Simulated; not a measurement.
## TiTe2 under a change: uniaxial strain ε_zz = +4.03 %

The reference is TiTe₂ in the CdI2 type structure (space group P-3m1, No. 164; a = 3.6178 Å, c = 6.2248 Å; layered, stacked along the Cartesian z axis). Axes: x lies along a and z along c of the hexagonal cell.

Modification: uniaxial strain ε_zz = +4.03 %, all other strain components held at zero, atoms relaxed at fixed cell.

Calculations: PBEsol-D3(BJ) (PAW; 420 eV plane waves; without spin-orbit coupling). Γ-centred 15×15×8 mesh, Fermi–Dirac width 0.05 eV.

```tsv
quantity	base	changed	shift
space group	P-3m1 (No. 164)	P-3m1 (No. 164)	–
shortest interatomic distance	2.712 Å	2.727 Å	+0.015 Å
energy relative to the base (free energy F)	0 meV/atom	+9.3 meV/atom	+9.3 meV/atom
pressure (mean of the normal stresses, compression positive)	0.0 GPa	-1.6 GPa	-1.6 GPa
band gap	zero	zero	–
largest internal atomic displacement	–	0.046 Å	–
stress (xx, yy, zz, yz, xz, xy; compression positive) (rough)	–	(-1.0, -1.0, -2.9, 0.0, 0.0, 0.0) GPa	–
```

Final structure:

```
CELL_PARAMETERS angstrom
      3.61775     0.00000     0.00000
     -1.80888     3.13307     0.00000
      0.00000     0.00000     6.47569
ATOMIC_POSITIONS crystal
  Ti 0.00000 0.00000 0.00000
  Te 0.33333 0.66667 0.27082
  Te 0.66667 0.33333 0.72918
```

Without a gap, meshes like the base's 15×15×8 leave anisotropic stresses uncertain by several tenths of a GPa, and small strain energies with them. Stability against distortions was not tested. The final runs are not spin-polarised.
